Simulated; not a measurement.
Te₂Au (C2/m, No. 12), treated with PBE (plane waves, PAW).

Numerical settings: plane-wave cutoff 520 eV, scalar-relativistic PAW data made under PBE.

Computed at the level's own relaxed cell.

What does this level give for the volume per atom and bulk modulus?


- volume per atom: 26.76 Å³/atom
- bulk modulus: 49.6 GPa

Note: the bulk modulus comes from volumes at which shape and atoms were relaxed.

Spin–orbit coupling is not included; it can shift volumes and moduli of such heavy elements.

Static lattice: no zero-point or thermal effects.
